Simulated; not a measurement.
Subject: the reaction energy. Reaction: SnO (P4/nmm) → 1/2 SnO2 (rutile) + 1/2 Sn (white tin). The sign is products less reactants.

SnO2 (rutile, P4₂/mnm), 6 atoms in the cell, k-point mesh 10×8×8 on the run's own vectors.
```xyz
6
Lattice="0.0000 0.0000 3.2300 4.7935 0.0000 0.0000 0.0000 4.7935 0.0000" Properties=species:S:1:pos:R:3 pbc="T T T"
Sn     2.3967     2.3967     1.6150
Sn     0.0000     0.0000     0.0000
O      0.9289     3.8646     1.6150
O      3.8646     0.9289     1.6150
O      3.3256     3.3256     0.0000
O      1.4679     1.4679     0.0000
```

Sn (white tin, I4₁/amd), 2 atoms in the cell, k-point mesh 22×22×22 on the run's own vectors. Conventional cell: a = 5.863 Å, b = 5.863 Å, c = 3.168 Å, α = 90.00°, β = 90.00°, γ = 90.00°.

SnO (P4/nmm), 4 atoms in the cell; metallic (partly filled levels) with PBE, k-point mesh 10×10×8 on the run's own vectors.
```cif
data_O2Sn2
_chemical_formula_sum 'Sn2 O2'
_space_group_name_H-M_alt 'P 1'
_space_group_IT_number 1
_cell_length_a 3.83596
_cell_length_b 3.83596
_cell_length_c 4.75840
_cell_angle_alpha 90.000
_cell_angle_beta 90.000
_cell_angle_gamma 90.000
loop_
_space_group_symop_operation_xyz
  'x, y, z'
loop_
_atom_site_label
_atom_site_type_symbol
_atom_site_fract_x
_atom_site_fract_y
_atom_site_fract_z
_atom_site_occupancy
Sn1 Sn 0.00000 0.50000 0.24344 1
Sn2 Sn 0.50000 0.00000 0.75656 1
O1 O 0.50000 0.50000 0.00000 1
O2 O 0.00000 0.00000 0.00000 1
```

Computed with an electronic-structure code (plane waves, PAW), its PAW set soft_1, cutoff 420 eV, 500 eV for r2SCAN. The structures are at rest with PBE+D3(BJ); other levels are single points on them. HSE06 runs on coarser k-point meshes, mended by the PBE difference between the two meshes. Some cells are metallic or hold partly filled levels, where a hybrid on a coarse mesh is less sure. Neutral cells; Fermi-Dirac smearing of at most 0.10 eV in the solids, energies taken to zero width. The lattices are those relaxed with PBE+D3(BJ), so at other levels the solids can be strained, which adds to the spread. A dispersion term (D3(BJ), or D4 for r2SCAN) was computed beside these levels and is taken off wherever the name lacks it. Static lattices, no vibrational contributions. Cells are local rest points, mostly with their start's symmetry. The runs are scalar-relativistic, without spin-orbit coupling. The state moves with the level: SnO (P4/nmm) is free of partly filled levels with HSE06 but metallic or partly filled with PBE.

What value does r2SCAN give?

-0.03 eV, for SnO (P4/nmm) → 1/2 SnO2 (rutile) + 1/2 Sn (white tin).

What do the other levels give, and how wide is the spread?


```json
[
 {"Level": "PBE+D3(BJ)", "value (eV)": "0.07", "less r2SCAN": "0.10"},
 {"Level": "r2SCAN+D4", "value (eV)": "-0.05", "less r2SCAN": "-0.02"},
 {"Level": "HSE06", "value (eV)": "-0.06", "less r2SCAN": "-0.03"}
]
```

The levels span 0.13 eV, from HSE06 (-0.06) to PBE+D3(BJ) (0.07). They disagree on the sign.

The program is a quantum-chemistry and plane-wave code.
